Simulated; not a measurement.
**Defect calculation: Mo vacancy + S vacancy in monolayer 1H MoS2**

These are PBE, PAW (plane waves to 420 eV) values and carry that method's errors. The supercell holds 48 host sites (4×4×1 repeats of a cell of 3 atoms), with a 3×3×1 Γ-centred k-point sampling for the final energies. Sites at the start: the Mo site; S 2.41 Å away. These values are not converged in cell size to better than tenths of an eV.  Spin–orbit coupling is left out. Each state is the lowest found from its start.

Formation energies E_f are those of the neutral cell. Chemical conditions: Mo-rich (Δμ(Mo) = 0.00 eV, Δμ(S) = -1.35 eV; only phases computed here count, gases as isolated molecules at 0 K); S-rich (Δμ(Mo) = -2.70 eV, Δμ(S) = 0.00 eV; only phases computed here count, gases as isolated molecules at 0 K). Reference phases: Mo: bcc Mo, S: S8 molecule in a box.

The name describes the start.

```
charge         moment (μB)  point group  largest move off a lattice site (Å)  E_f, Mo-rich (eV)  E_f, S-rich (eV)  above the lowest spin state (eV)
------  ------------------  -----------  -----------------------------------  -----------------  ----------------  --------------------------------
0                      0.0           Cs                                 0.74               6.49              5.14                              0.00
0       not spin-polarised           Cs                                 0.76               6.49              5.14                              0.00
```

Point groups are those of the whole cell at tolerances of 0.03 and 0.1 Å ("near" where only the looser one holds); none is given for unsettled states.

Starting moments that weren't kept: charge 0 began with 2 μB and ended with 0.0.

All states together cost very roughly 7 core-hours.
